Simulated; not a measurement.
Si vacancy in metastable TiSi2 (Cmcm) (start: the Si(1,4-fold) site; 144-site cell, 3×3×4 shifted sampling), charge 0. Method: PBE, PAW (plane waves to 420 eV).

| Property | Result |
|---|---|
| total energy of the defect cell | -180466.3647 eV |
| total energy of the perfect cell | -181103.2040 eV |
| μ(Si) in silicon, atoms added −1 | -635.8098 eV |
| Δμ(Si), Si-rich | 0.000 eV |

Q: Work out the formation energy.

A: E_f = E(defect) − E(perfect) − Σ n μ = 636.839 − (635.810) = 1.03 eV.
